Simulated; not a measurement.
Relaxation of the outer planes of the (110) surface of NiAl in its 1x1 cell (cut with top plane Al + Ni, bottom plane Al + Ni), outermost plane spacing 2.05 Å in the ideal cut.

Calculation: PBE (plane waves to 420 eV, PAW).

Set-up: 24 atoms, Al12Ni12, 22.5 Å thick at the start; mesh 13x9x1; 0.1 eV smearing; dipole correction on; all atoms relaxed; start symmetry kept, larger cells not searched; no spin (magnetic order not tried), no spin-orbit, no U.

| plane | atoms | bulk spacing to the next (Å) | relaxed spacing (Å) | change (%) | rumpling (Å) |
|---|---|---|---|---|---|
| 1 | Ni + Al | 2.045 | (withheld) | (withheld) | (withheld) |
| 2 | Ni + Al | 2.045 | 2.037 | -0.4 | 0.03 (Al outermost) |

Some entries are withheld; supply them.


- 1, relaxed spacing (Å): 2.044
- 1, change (%): -0.1
- 1, rumpling (Å): 0.17 (Al outermost)
